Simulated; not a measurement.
A run: ZnInGaO4 with a change (uniaxial strain ε_yy = +1.69 %); PBE/PAW, no spin-orbit coupling.

Input:

Input:
```yaml
crystal:
  lattice:
    - [1.6780154163, 0.9851754171, 8.703828045]
    - [-1.6780154163, 0.9851754171, 8.703828045]
    - [0, -1.9703508343, 8.703828045]
  atoms:
    - { symbol: In, position: [0.9969198386, 0.9969198386, 0.9969198386] }
    - { symbol: Ga, position: [0.2129469249, 0.2129469249, 0.2129469249] }
    - { symbol: Zn, position: [0.7811983842, 0.7811983842, 0.7811983842] }
    - { symbol: O, position: [0.1364785626, 0.1364785626, 0.1364785626] }
    - { symbol: O, position: [0.878960643, 0.878960643, 0.878960643] }
    - { symbol: O, position: [0.2887664766, 0.2887664766, 0.2887664766] }
    - { symbol: O, position: [0.7047291701, 0.7047291701, 0.7047291701] }
basis: { ecutwfc: 420, ecutrho_ratio: 4, xc_grid: 2, fft_grid_basis: typed }
kpoints: { mp_grid: { grid: [11, 11, 11] } }
hamiltonian:
  xc: pbe
  dispersion: none
  pseudopotentials: { kind: paw }
scf: { occupations: { method: fermi_dirac, width: 0.05 }, convergence: { dr2_threshold: 0.0000000007 } }
relax: { f_tol: 0.005, max_steps: 50 }
output: { forces: true, stress: true }
checkpoint: { write: state.ck, write_every: 1000 }
```

Output (explanatory and most iteration lines left out):

```
Relaxation: its limit of steps is 50 (relax.max_steps)
Pseudopotential: In, paw, valence charge 13
Pseudopotential: Ga, paw, valence charge 13
Pseudopotential: Zn, paw, valence charge 12
Pseudopotential: O, paw, valence charge 6
Crystal: 7 atoms, lattice volume = 86.332 Å³
Basis set: ecut = 420 eV, 1693 PW (Γ), exchange–correlation on 120×120×120 points (8 copies of the dense FFT grid, shifted against one another)
Bands: 38, of which v1, the nominal top of the filled ones, is band 31 counted from 1 (30 counted from 0)
Symmetry: 2 space group operations
Space group: Cm (ITA 8), of the structure as read, at distance tolerance 4.4e-5 Å
k-points: 366 of 1331 (time reversal used)
Functional: x = pbe(κ = 0.804, μ = 0.2195149727645171), c = pbe(β = 0.06672455060314922)
SCF iter   1: F=—  HF=-14971.063037 eV  |F-HF|=—  |Δ(HF+E_count)|=         —  Δρ=1.97e-3  dr2=8.29e-3  ethr=1.77e-3  ⟨swp⟩=6.0  Hψ=53045  notcnv=0
SCF iter   2: F=—  HF=-14971.062917 eV  |F-HF|=—  |Δ(HF+E_count)|=   1.20e-4  Δρ=9.79e-4  dr2=2.29e-3  ethr=1.34e-5  ⟨swp⟩=2.4  Hψ=24032  notcnv=0  defer=29
SCF 1 converged in 11 iterations: F = -14971.062420 eV  dr2 = 1.77e-10
relax step   1: F+E_penalty+E_count = -14971.06242004 eV  Δ(F+E_penalty+E_count) = +0.000e0 eV  max|allowed force component| = 1.684e-1 eV/Å  Δτ_max = 0.0000 Å  (11 SCF iters, accepted)
Crystal: 7 atoms, lattice volume = 86.332 Å³
SCF iter   1: F=—  HF=-14971.064841 eV  |F-HF|=—  |Δ(HF+E_count)|=         —  Δρ=2.12e-3  dr2=1.20e-3  ethr=1.91e-6  ⟨swp⟩=1.9  Hψ=39998  notcnv=0  defer=616
SCF iter   2: F=—  HF=-14971.064573 eV  |F-HF|=—  |Δ(HF+E_count)|=   2.68e-4  Δρ=1.06e-3  dr2=3.05e-4  ethr=1.91e-6  ⟨swp⟩=2.0  Hψ=14590  notcnv=0  defer=616
SCF 2 converged in 9 iterations: F = -14971.064449 eV  dr2 = 4.62e-10
relax step   2: F+E_penalty+E_count = -14971.06444873 eV  Δ(F+E_penalty+E_count) = -2.029e-3 eV  max|allowed force component| = 7.325e-2 eV/Å  Δτ_max = 0.0142 Å  (9 SCF iters, accepted)
Crystal: 7 atoms, lattice volume = 86.332 Å³
SCF iter   1: F=—  HF=-14971.065183 eV  |F-HF|=—  |Δ(HF+E_count)|=         —  Δρ=5.58e-4  dr2=1.31e-4  ethr=1.50e-6  ⟨swp⟩=2.0  Hψ=33069  notcnv=0  defer=614
SCF iter   2: F=—  HF=-14971.065142 eV  |F-HF|=—  |Δ(HF+E_count)|=   4.12e-5  Δρ=2.66e-4  dr2=3.18e-5  ethr=2.11e-7  ⟨swp⟩=2.4  Hψ=21376  notcnv=0  defer=614
SCF 3 converged in 8 iterations: F = -14971.065045 eV  dr2 = 2.93e-10
relax step   3: F+E_penalty+E_count = -14971.06504450 eV  Δ(F+E_penalty+E_count) = -5.958e-4 eV  max|allowed force component| = 4.516e-2 eV/Å  Δτ_max = 0.0033 Å  (8 SCF iters, accepted)
Crystal: 7 atoms, lattice volume = 86.332 Å³
SCF iter   1: F=—  HF=-14971.065570 eV  |F-HF|=—  |Δ(HF+E_count)|=         —  Δρ=1.19e-3  dr2=4.58e-4  ethr=5.31e-6  ⟨swp⟩=2.0  Hψ=33069  notcnv=0  defer=616
SCF iter   2: F=—  HF=-14971.065420 eV  |F-HF|=—  |Δ(HF+E_count)|=   1.50e-4  Δρ=5.64e-4  dr2=9.77e-5  ethr=7.39e-7  ⟨swp⟩=2.1  Hψ=23198  notcnv=0  defer=616
SCF 4 converged in 9 iterations: F = -14971.065303 eV  dr2 = 7.59e-11
relax step   4: F+E_penalty+E_count = -14971.06530284 eV  Δ(F+E_penalty+E_count) = -2.583e-4 eV  max|allowed force component| = 1.945e-2 eV/Å  Δτ_max = 0.0063 Å  (9 SCF iters, accepted)
Crystal: 7 atoms, lattice volume = 86.332 Å³
SCF iter   1: F=—  HF=-14971.065409 eV  |F-HF|=—  |Δ(HF+E_count)|=         —  Δρ=2.18e-4  dr2=1.76e-5  ethr=7.35e-7  ⟨swp⟩=2.0  Hψ=30838  notcnv=0  defer=612
SCF iter   2: F=—  HF=-14971.065375 eV  |F-HF|=—  |Δ(HF+E_count)|=   3.40e-5  Δρ=1.02e-4  dr2=3.52e-6  ethr=2.84e-8  ⟨swp⟩=2.4  Hψ=27671  notcnv=0  defer=612
SCF 5 converged in 7 iterations: F = -14971.065312 eV  dr2 = 4.95e-10
relax step   5: F+E_penalty+E_count = -14971.06531215 eV  Δ(F+E_penalty+E_count) = -9.308e-6 eV  max|allowed force component| = 1.411e-2 eV/Å  Δτ_max = 0.0022 Å  (7 SCF iters, accepted)
Crystal: 7 atoms, lattice volume = 86.332 Å³
SCF iter   1: F=—  HF=-14971.065418 eV  |F-HF|=—  |Δ(HF+E_count)|=         —  Δρ=8.97e-5  dr2=2.99e-6  ethr=4.54e-8  ⟨swp⟩=2.0  Hψ=30991  notcnv=0  defer=612
SCF iter   2: F=—  HF=-14971.065324 eV  |F-HF|=—  |Δ(HF+E_count)|=   9.39e-5  Δρ=4.35e-5  dr2=7.06e-7  ethr=4.82e-9  ⟨swp⟩=2.0  Hψ=24950  notcnv=0  defer=612
SCF 6 converged in 6 iterations: F = -14971.065324 eV  dr2 = 5.06e-10
relax step   6: F+E_penalty+E_count = -14971.06532428 eV  Δ(F+E_penalty+E_count) = -1.214e-5 eV  max|allowed force component| = 1.008e-3 eV/Å  Δτ_max = 0.0008 Å  (6 SCF iters, accepted)
SCF converged after 6 iterations
Free energy (F): -14971.065324 eV
Internal energy: -14971.065324 eV  (E = F + TS)
E sigma→0 (E₀):  -14971.065324 eV
Entropy (-TS):   -0.000000 eV (-0.000 meV/atom)
Fermi energy:    8.210467 eV
--- Forces (eV/Å), atoms counted from 1 ---
  atom   1  In    -0.00000000    -0.00027451    -0.00057094
  atom   2  Ga    -0.00000000     0.00009839     0.00001583
  atom   3  Zn     0.00000000    -0.00004231     0.00041641
  atom   4  O      0.00000000     0.00005403     0.00100959
  atom   5  O     -0.00000000    -0.00005307    -0.00042867
  atom   6  O     -0.00000000     0.00013608    -0.00052937
  atom   7  O      0.00000000     0.00008077     0.00009939
--- Stress (GPa, compression-positive) ---
       -1.919255      -0.000000      -0.000000
       -0.000000      -3.781871      -0.169316
       -0.000000      -0.169316      -1.821738
  P = ⅓ Tr σ = -2.5076 GPa (-25.076 kbar)
--- Relaxed structure (6 steps of the walk, 6 accepted, 0 SCFs on fresh bases) ---
  atoms:
    - { symbol: In, position: [0.9964578380947025, 0.9964578380947025, 0.9977864764950848] }
    - { symbol: Ga, position: [0.2135844068279285, 0.2135844068279285, 0.21169728829840867] }
    - { symbol: Zn, position: [0.781934219809734, 0.781934219809734, 0.7805227207711515] }
    - { symbol: O, position: [0.13442005240052554, 0.13442005240052554, 0.14042968103316886] }
    - { symbol: O, position: [0.8813003027123435, 0.8813003027123435, 0.8739059497315333] }
    - { symbol: O, position: [0.287613460918142, 0.287613460918142, 0.2913788393404353] }
    - { symbol: O, position: [0.7046897192366244, 0.7046897192366244, 0.7042790443302178] }
```

No phonon test of stability was made. The cell was made from ZnInGaO₄ (space group R3m, No. 160) by this change: uniaxial strain ε_yy = +1.69 %.
